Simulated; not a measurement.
TeO₂ (P4₁2₁2, No. 92), treated with PBE-D3(BJ) (plane waves, PAW).

Settings: plane-wave cutoff 500 eV, scalar-relativistic PAW data made under PBE.

Computed at the level's own relaxed cell.

### Question
Estimate the volume per atom, lattice parameter a and c axis length that the calculation returns.

### Answer

* **volume per atom**: 14.86 Å³/atom
* **lattice parameter a**: 4.865 Å
* **c axis length**: 7.536 Å

Spin–orbit coupling is not included.

Static lattice: no zero-point or thermal effects.

Cost on a shared machine: very roughly 8 core-minutes.
